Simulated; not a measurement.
Cu on the Al site in metastable zinc-blende AlN: one set of geometries, relaxed with PBE, evaluated (PAW, plane waves to 420 eV, 500 eV under r2SCAN) with PBE, r2SCAN.

Cell and caveats: 64-site cell; 2×2×2 shifted k-points; start: the Al site; charged states image-corrected; no Hubbard U; finite-size errors of tenths of an eV; flagged in the runs: a doubtful potential alignment.

```tsv
quantity	PBE	r2SCAN
host gap (eV)	3.31	3.92
ε(−1/−2) above the VBM (eV)	2.37	2.75
largest moment on one atom at charge −1 (μB)	0.44	0.53
```

PBE narrows the gap by 0.61 eV against r2SCAN, the highest level run, and puts the −1/−2 level 0.38 eV closer to the valence-band maximum.

The program is a code for electronic structure.
